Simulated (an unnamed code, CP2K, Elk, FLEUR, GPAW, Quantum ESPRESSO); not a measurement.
Ag3As (P6_3/mmc, 8 atoms in the cell) computed with different codes at matched settings

Self-consistent single point, at a second geometry (lattice scaled by 0.98). First geometry:

```
CELL_PARAMETERS angstrom
      5.94004     0.00000     0.00000
     -2.97002     5.14423     0.00000
      0.00000     0.00000     4.80041
ATOMIC_POSITIONS crystal
  Ag 0.33321 0.16661 0.75000
  Ag 0.66679 0.83339 0.25000
  Ag 0.16661 0.33321 0.25000
  Ag 0.83339 0.66679 0.75000
  Ag 0.83339 0.16661 0.75000
  Ag 0.16661 0.83339 0.25000
  As 0.66667 0.33333 0.25000
  As 0.33333 0.66667 0.75000
```

Shared settings, as the unnamed code writes them: kpoints.mp_grid.grid = 4 4 4; scf.occupations.method = fermi_dirac; scf.occupations.width = 0.1 eV. Potentials and cutoffs stand in the table.

```tsv
code	model	ΔF from the first geometry (meV/atom)	pressure (GPa)	largest force (eV/Å)	cutoff
FLEUR	LDA (Perdew-Zunger), all-electron FLAPW (FLEUR), scalar-relativistic valence	-46.9	–	–	Kmax 3.9 1/bohr
GPAW	LDA (Perdew-Wang 92), GPAW PAW datasets LDA (gpaw-data 1.0.1)	-51.3	-4.99	0.102	600 eV
unnamed code	LDA (PW92), PAW files made with PBE	-52.5	-5.21	0.097	default
Elk	LDA (PW92), all-electron FP-LAPW, Elk's shipped species files, LAPW+lo basis	-286.4	–	–	rgkmax 7.5
CP2K	LDA (Pade form), GPW, DZVP-MOLOPT-SR-GTH basis, GTH-PADE potentials (GTH_POTENTIALS)	-43.1	-3.60	0.082	grid 500 Ry
Quantum ESPRESSO	LDA (PZ), GBRV 1.5 ultrasoft (LDA) pseudopotentials	-50.3	-6.23	0.101	40 Ry
```

For Quantum ESPRESSO (by 1.4 GPa) the energy change implies a higher mean pressure, against the two pressures, than for the other programs: a sign of finite-basis (Pulay) stress.

A dash marks a value that a program does not give, or that is left out as unsure.

No clean gap comes from GPAW, the unnamed code, Elk, CP2K and Quantum ESPRESSO: levels at the Fermi energy touch, overlap or are partly filled at this smearing.

The spread over the programs that give each value: ΔF from the first geometry within 243.3 meV/atom, nearly all of it due to Elk, whose -286.4 meV/atom is a numerical artefact (most likely from spheres or a basis that differ between the two cells) and no property of the crystal or of LDA; pressure within 2.63 GPa; largest force within 0.020 eV/Å.

CP2K uses small atom-centred bases, whose incompleteness enters pressures, forces and empty levels differently from a plane-wave cutoff. FLEUR and Elk treat all electrons, but the usual bases taken here (sphere radii, linearisation, local orbitals, empty states) were not tested for convergence, so the values are no reference for the others. The unnamed code's pressure is given at a fixed set of plane waves, as the other plane-wave codes print theirs; with its correction for the finite basis it is -5.16 GPa. The same LDA comes in different parametrisations, which differ slightly. In the pressure, CP2K (by 1.61) and Quantum ESPRESSO (by 1.02) lie more than 1 GPa from the median of the plane-wave programs.

The shared mesh is coarse (it stands for a supercell whose shortest vector is 19 Å), so the values are not converged in it.

The starting cell comes from a database of computed structures (which also holds hypothetical and non-ambient phases and stackings), without a prior relaxation at this level. For this run, on top of that: lattice scaled by 0.98.

Keys are those of the unnamed code.
